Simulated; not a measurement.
(GaP)9/(GaAs)7 zinc blende (110) superlattice on GaP

A (110) superlattice of 9 layers of GaP and 7 of GaAs (both in the zinc blende type), in-plane lattice that of GaP; the cell holds Ga16P9As7. Offsets are the edge of GaAs less that of GaP.

Levels used, each named beside its values: PBE (plane waves to 420 eV, PAW); r2SCAN (plane waves to 500 eV, PAW); HSE06 (plane waves to 420 eV, PAW); HSE06 with spin-orbit coupling (plane waves to 420 eV, PAW). Geometries and values that name no level are of the first. Values not marked SOC have no spin–orbit coupling; PBE gaps are too small against experiment. Its k-point mesh 8×6×1, Fermi–Dirac width 0.01 eV. HSE06 ran on meshes of its own (4×3×1, 5×4×5, 4×3×4); its edges and gaps are taken over the mesh and over extra points off it, mostly where PBE has its edges.

- period: 32.09 Å
- in-plane lattice vector: 3.894 Å
- strain of bulk GaAs held on this lattice, in plane and along the normal: -4.16 and -4.19 %, then +2.59 %
- PBE gap of the superlattice over the mesh and listed points off it: 0.69 eV
- HSE06 gap of the superlattice over the mesh and listed points off it: 1.50 eV
- r2SCAN gap of the superlattice over the mesh and listed points off it: 1.07 eV
- HSE06+SOC gap of the superlattice over the mesh and listed points off it: 1.46 eV
- valence offset, GaAs less GaP (PBE): +0.66 eV
- conduction offset, GaAs less GaP (PBE): -0.60 eV
- alignment (PBE): type I (straddling)
- valence offset, GaAs less GaP (HSE06 edges on the PBE line-up): +0.69 eV
- conduction offset, GaAs less GaP (HSE06 edges on the PBE line-up): -0.48 eV
- alignment (HSE06 edges on the PBE line-up): type I (straddling)
- valence offset with the HSE06 line-up: +0.73 eV
- conduction offset with the HSE06 line-up: -0.44 eV
- valence offset (r2SCAN): +0.68 eV
- conduction offset (r2SCAN): -0.45 eV
- alignment (r2SCAN): type I (straddling)
- valence offset (HSE06+SOC): +0.77 eV
- conduction offset (HSE06+SOC): -0.45 eV
- alignment (HSE06+SOC): type I (straddling)

```yaml
crystal:
  lattice:
    - [3.89389, 0.00000, 0.00000]
    - [0.00000, 5.50491, 0.00000]
    - [0.00000, 0.00000, 32.08531]
  atoms:
    - { symbol: Ga, position: [0.00000, 0.00564, 0.00026] }
    - { symbol: P, position: [0.50000, 0.25216, 0.99957] }
    - { symbol: Ga, position: [0.50000, 0.50410, 0.06001] }
    - { symbol: P, position: [0.00000, 0.75290, 0.06035] }
    - { symbol: Ga, position: [0.00000, 0.00307, 0.12090] }
    - { symbol: P, position: [0.50000, 0.25309, 0.12068] }
    - { symbol: Ga, position: [0.50000, 0.50284, 0.18145] }
    - { symbol: P, position: [0.00000, 0.75274, 0.18152] }
    - { symbol: Ga, position: [0.00000, 0.00271, 0.24216] }
    - { symbol: P, position: [0.50000, 0.25275, 0.24216] }
    - { symbol: Ga, position: [0.50000, 0.50284, 0.30286] }
    - { symbol: P, position: [0.00000, 0.75274, 0.30279] }
    - { symbol: Ga, position: [0.00000, 0.00307, 0.36341] }
    - { symbol: P, position: [0.50000, 0.25309, 0.36363] }
    - { symbol: Ga, position: [0.50000, 0.50410, 0.42430] }
    - { symbol: P, position: [0.00000, 0.75290, 0.42396] }
    - { symbol: Ga, position: [0.00000, 0.00564, 0.48405] }
    - { symbol: P, position: [0.50000, 0.25216, 0.48474] }
    - { symbol: Ga, position: [0.50000, 0.48910, 0.54666] }
    - { symbol: As, position: [0.00000, 0.75247, 0.54748] }
    - { symbol: Ga, position: [0.00000, 0.98981, 0.61246] }
    - { symbol: As, position: [0.50000, 0.25161, 0.61204] }
    - { symbol: Ga, position: [0.50000, 0.49047, 0.67715] }
    - { symbol: As, position: [0.00000, 0.75133, 0.67733] }
    - { symbol: Ga, position: [0.00000, 0.99043, 0.74216] }
    - { symbol: As, position: [0.50000, 0.25146, 0.74216] }
    - { symbol: Ga, position: [0.50000, 0.49047, 0.80716] }
    - { symbol: As, position: [0.00000, 0.75133, 0.80698] }
    - { symbol: Ga, position: [0.00000, 0.98981, 0.87185] }
    - { symbol: As, position: [0.50000, 0.25161, 0.87227] }
    - { symbol: Ga, position: [0.50000, 0.48910, 0.93765] }
    - { symbol: As, position: [0.00000, 0.75247, 0.93683] }
```
